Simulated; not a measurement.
For SiF4 (I-43m, No. 217, 5 atoms in the cell), RPBE (plane waves, PAW) gives:

| Property | Result |
|---|---|
| lattice parameter a | 6.134 Å |
| bulk modulus | 1.78 GPa |
| cohesive energy | 4.74 eV/atom |
| band gap | 7.76 eV |

Q: What does r²SCAN+rVV10 (PAW) give for the same quantities?

A: 
- lattice constant a: 5.242 Å (falls by 15 %)
- bulk modulus: 12.0 GPa (rises by 570 %)
- cohesive energy: 5.07 eV/atom (rises by 0.33 eV/atom)
- band gap: 8.80 eV (goes up by 1.04 eV)

Changes are worked out from the printed values.

Lattice parameters and bulk moduli come from Birch–Murnaghan fits. The relaxed cells have 23.29 (RPBE) and 14.41 Å³/atom (r²SCAN+rVV10); for so soft a crystal as RPBE gives, the fitted minimum and the relaxed cell differ slightly.

Density-functional gaps are differences of (generalised) Kohn–Sham levels.

Caveats: the relaxation could not lower the start's symmetry, so the cell can be a saddle point above a distorted one (RPBE, r²SCAN+rVV10). The program's density-functional and Hartree–Fock values are scalar-relativistic unless marked +SOC, with PAW data made under PBE.
